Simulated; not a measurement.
Here is the system:

```yaml
crystal:
  lattice:
    - [3.07662, 0.00000, 0.00000]
    - [-1.53831, 2.66443, 0.00000]
    - [0.00000, 0.00000, 15.09808]
  atoms:
    - { symbol: Si, position: [0.33333, 0.66667, 0.83299] }
    - { symbol: Si, position: [0.66667, 0.33333, 0.33299] }
    - { symbol: Si, position: [0.66667, 0.33333, 0.66650] }
    - { symbol: Si, position: [0.33333, 0.66667, 0.16650] }
    - { symbol: Si, position: [0.00000, 0.00000, 0.49973] }
    - { symbol: Si, position: [0.00000, 0.00000, 0.99973] }
    - { symbol: C, position: [0.00000, 0.00000, 0.87437] }
    - { symbol: C, position: [0.00000, 0.00000, 0.37437] }
    - { symbol: C, position: [0.33333, 0.66667, 0.70800] }
    - { symbol: C, position: [0.66667, 0.33333, 0.20800] }
    - { symbol: C, position: [0.66667, 0.33333, 0.54152] }
    - { symbol: C, position: [0.33333, 0.66667, 0.04152] }
```

Space group of this cell: P6_3mc. The cell is taken as given.

The current runs along the normal of the first two printed vectors, the (001) plane. All runs by the program, plane waves and PAW, without spin-orbit coupling; the base is r2SCAN.

```csv
run,mean pressure (GPa),gap (eV),mid-gap κ (1/Å)
base,0.4,2.39,0.230
all lengths scaled by 0.98,16.0,?,?
all lengths scaled by 1.02,-11.7,2.39,?
lda in place of r2scan,-3.8,1.98,0.219
"lengths across the current scaled by 0.98, ions clamped",10.6,2.32,0.230
"lengths across the current scaled by 1.02, ions clamped",-7.9,2.37,0.233
"lengths along the current scaled by 1.03, ions clamped",-5.7,?,?
pbesol in place of r2scan,0.5,1.92,0.213
```

### Question
Complete the blanks.

### Answer

- all lengths scaled by 0.98, gap (eV): 2.38
- all lengths scaled by 0.98, mid-gap κ (1/Å): 0.237
- all lengths scaled by 1.02, mid-gap κ (1/Å): 0.222
- lengths along the current scaled by 1.03, ions clamped, gap (eV): 2.30
- lengths along the current scaled by 1.03, ions clamped, mid-gap κ (1/Å): 0.218
